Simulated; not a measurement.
zinc blende CdTe, (110) cell, strained to MgTe (held in plane at the lattice of MgTe): strain -1.63 and -1.63 % in plane, +1.51 % along the normal after relaxing.

```yaml
crystal:
  lattice:
    - [4.60327, 0.00000, 0.00000]
    - [0.00000, 6.51000, 0.00000]
    - [0.00000, 0.00000, 4.74990]
  atoms:
    - { symbol: Cd, position: [0.00000, 0.99688, 0.00000] }
    - { symbol: Te, position: [0.50000, 0.25312, 0.00000] }
    - { symbol: Cd, position: [0.50000, 0.49688, 0.50000] }
    - { symbol: Te, position: [0.00000, 0.75312, 0.50000] }
```

Methods: PBE (plane waves to 420 eV, PAW); r2SCAN (plane waves to 500 eV, PAW); PBE with spin-orbit coupling (plane waves to 420 eV, PAW); HSE06 (plane waves to 420 eV, PAW); HSE06 with spin-orbit coupling (plane waves to 420 eV, PAW). Geometries and values that name no level are of the first. Values not marked SOC have no spin–orbit coupling. Its k-point mesh 7×5×7, Fermi–Dirac width 0.01 eV. HSE06 ran on meshes of its own (4×3×4); its edges and gaps are taken over the mesh and over extra points off it, mostly where PBE has its edges.

All levels ran on one geometry.

```csv
level,mesh,gap (eV),valence edge over the mean potential (eV),conduction edge (eV)
PBE,7×5×7,0.58,0.00,0.57
r2SCAN,7×5×7,1.07,-0.25,0.81
HSE06,4×3×4,…,…,…
PBE+SOC,7×5×7,0.32,0.26,0.58
HSE06+SOC,4×3×4,…,…,…
```

Q: Some entries are withheld; supply them.

A: 
- HSE06, gap (eV): 1.42
- HSE06, valence edge over the mean potential (eV): -0.48
- HSE06, conduction edge (eV): 0.94
- HSE06+SOC, gap (eV): 1.13
- HSE06+SOC, valence edge over the mean potential (eV): -0.19
- HSE06+SOC, conduction edge (eV): 0.94
